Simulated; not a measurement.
Model: Si(100) surface of dimers buckled in the p(2x2) pattern, one row of 4 dimers, 5 layers, bottom layer H-capped and fixed; cell 7.7 x 15.3 Å; about 6 Å thick over the host's atoms, 24 atoms held; the lower dihydride is canted and the layers over it are shifted sideways by a few tenths of an Å, alike in all states. The numbers are results of PBE-D3(BJ) (plane waves to 420 eV, PAW), not measurements. Sampling: 2x1x1 k points. The slab states were run without spin polarisation. Slab thickness, cell and mesh are as stated and are not converged limits. No zero-point or entropy terms are included.

End point of the saddle search for this step (that it has no second negative curvature is not shown): the adsorbed H takes a C ligand off the fragment of CH3OH and the pair desorbs, starting from the product of an earlier step (CH3OH dissociates at its O-H bond, O on Si and H on Si (intradimer)). The C ligand takes the H across the trench from the next dimer row, which in this one-row cell is a periodic image of the same row; Si(28) and H(a3) are listed at that image, so Si(28) and Si(30) don't appear as one dimer. Atoms near the reaction:

```
atom    x (Å)   y (Å)   z (Å)
------  -----  ------  ------
Si(5)   8.724   6.432   6.359
Si(28)  9.456   8.319   7.558
Si(30)  4.260   8.317   7.756
Si(32)  8.721  10.196   6.349
C(a0)   7.004   8.299   9.028
O(a1)   4.901   8.296   9.228
H(a2)   6.860   9.279   8.588
H(a3)   8.439   8.304   8.875
H(a4)   7.040   8.207  10.111
H(a5)   6.850   7.405   8.435
```

Problem. Which atoms move along the unstable mode, and how sharp is the barrier?

Solution. 
```
atom        x     y  z (unit mode)
------  -----  ----  -------------
C(a0)    0.83  0.00          -0.07
H(a3)   -0.39  0.00           0.14
O(a1)   -0.28  0.00           0.03
Si(28)   0.05  0.00          -0.18
```
The curvature along the mode is -15.6 eV/Å^2 (its overall sign is arbitrary for the vector); the point lies 1.96 eV over the start.
